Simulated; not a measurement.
## PBE against r2SCAN: InAs, strain tensor (xx, yy, zz, yz, xz, xy) = (+0.06, −0.25, −0.56, −0.34, −0.23, +0.14) %

Start from InAs in the zinc blende structure (space group F-43m, No. 216; a = 6.1866 Å). Axes: x, y, z lie along the cube axes.

(Cell as relaxed with PBE.)

Levels (PAW, earlier PAW set): PBE (420 eV, no spin-orbit coupling); r2SCAN (500 eV, no spin-orbit coupling).

Each level relaxes its own structure.

```tsv
base	PBE	r2SCAN
volume per atom	29.60 Å³	28.49 Å³
lattice parameter a	6.187 Å	6.108 Å
band gap	zero	0.08 eV
```

One thing is altered: the symmetric strain tensor [0.0006 0.0014 -0.0023; 0.0014 -0.0025 -0.0034; -0.0023 -0.0034 -0.0056]; the atoms relax in the strained cell.

| quantity | PBE | r2SCAN |
|---|---|---|
| energy relative to the base (free energy F) | +0.5 meV/atom | ? |
| shortest interatomic distance | 2.670 Å | ? |
| pressure (mean of the normal stresses, compression positive) | 0.4 GPa | ? |

Task: What does r2SCAN give?

Result: 
- energy relative to the base (free energy F), r2SCAN: +0.6 meV/atom
- shortest interatomic distance, r2SCAN: 2.636 Å
- pressure (mean of the normal stresses, compression positive), r2SCAN: 0.4 GPa

PBE's shortest interatomic distance lies 0.034 Å above r2SCAN's (1.3 %); the two agree on the pressure. Neither level is exact; r2SCAN is the comparison here, not a measurement.

Whether these cells are dynamically stable was not tested. The final runs are not spin-polarised. Gaps under 0.05 eV, about the width of the smearing, are given as zero. A zero or small gap of InAs can be the functional's error rather than a property of the material.
